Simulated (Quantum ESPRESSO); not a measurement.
Input and output of a self-consistent single point for ZnS (R3m, 2 atoms in the cell) (Quantum ESPRESSO).

Computed with PBE, GBRV 1.5 ultrasoft (PBE) pseudopotentials (plane waves; Quantum ESPRESSO).

The change in words: lattice scaled by 0.98; K_POINTS: automatic 6 6 6 0 0 0 → automatic 14 14 14 0 0 0. Reference geometry:
```
ZnS
1.0
    1.92229    -1.10983     3.13908
    0.00000     2.21967     3.13908
   -1.92229    -1.10983     3.13908
Zn S
1 1
Direct
  0.00531   0.00531   0.00531
  0.25000   0.25000   0.25000
```

Reference input (self-consistent single point, DFT, PBE, plane waves, GBRV 1.5 ultrasoft (PBE) pseudopotentials): ecutwfc = 50 Ry; ecutrho = 250 Ry; occupations = smearing; smearing = fermi-dirac; degauss = 0.00147 Ry; potentials = {Zn: zn_pbe_v1.uspp.F.UPF, S: s_pbe_v1.4.uspp.F.UPF}; K_POINTS = automatic 6 6 6 0 0 0; conv_thr = 1e-10 Ry; mixing_beta = 0.7. This run's input differs from it in these lines:

```diff
@@ -10,3 +10,3 @@
  ibrav = 5
- A = 3.8445749247
+ A = 3.7676827191
  cosAB = 0.500000000000
@@ -28,6 +28,6 @@
 ATOMIC_POSITIONS {angstrom}
-Zn    0.0000000000    0.0000000000    0.0499961635
-S     0.0000000000    0.0000000000    2.3543117108
+Zn    0.0000000000    0.0000000000    0.0489962310
+S     0.0000000000    0.0000000000    2.3072250436
 K_POINTS {automatic}
-6 6 6  0 0 0
+14 14 14  0 0 0
```

Log, with long lists cut:

```
     Self-consistent Calculation

     iteration #  1     ecut=    50.00 Ry     beta= 0.70

     Threshold (ethr) on eigenvalues was too large:
     Diagonalizing with lowered threshold

     total energy              =    -485.72565174 Ry
     estimated scf accuracy    <       0.10407909 Ry

     iteration #  2     ecut=    50.00 Ry     beta= 0.70

     total energy              =    -485.74776487 Ry
     estimated scf accuracy    <       0.08947037 Ry

     iteration #  3     ecut=    50.00 Ry     beta= 0.70

     total energy              =    -485.76779197 Ry
     estimated scf accuracy    <       0.00324811 Ry

   [... 3 blocks of this kind left out ...]

     iteration #  7     ecut=    50.00 Ry     beta= 0.70

     total energy              =    -485.76854856 Ry
     estimated scf accuracy    <       0.00000003 Ry

     iteration #  8     ecut=    50.00 Ry     beta= 0.70
     End of self-consistent calculation

     Number of k-points >= 100: set verbosity='high' to print the bands.

     the Fermi energy is     8.9889 ev

!    total energy              =    -485.76854857 Ry
     estimated scf accuracy    <          5.2E-11 Ry
     smearing contrib. (-TS)   =      -0.00000000 Ry
     internal energy E=F+TS    =    -485.76854857 Ry

     convergence has been achieved in   8 iterations

     Forces acting on atoms (cartesian axes, Ry/au):

     atom    1 type  1   force =     0.00000000    0.00000000   -0.01434570
     atom    2 type  2   force =     0.00000000    0.00000000    0.01434570

     Total force =     0.020288     Total SCF correction =     0.000010

          total   stress  (Ry/bohr**3)                   (kbar)     P=       50.54
   0.00027788   0.00000000  -0.00000000           40.88        0.00       -0.00
  -0.00000000   0.00027788   0.00000000           -0.00       40.88        0.00
   0.00000000   0.00000000   0.00047499            0.00        0.00       69.87

   JOB DONE.
```

The run converged in 8 iterations. Against the reference run the free energy goes up by 19.0 meV/atom, the pressure goes from 0.16 to 5.05 GPa, the largest force goes from 0.305 to 0.369 eV/Å and the gap on the mesh goes from 2.001 to 2.268 eV.

The starting cell has typed, rounded lattice constants, without a prior relaxation at this level. Its lattice was rescaled by up to half a per cent. One atom was moved a little off its site on purpose. For this run, on top of that: lattice scaled by 0.98. With a pressure of about 5 GPa the cell is away from its equilibrium volume at this level.

Cost on one core of a shared machine: roughly 2 min.
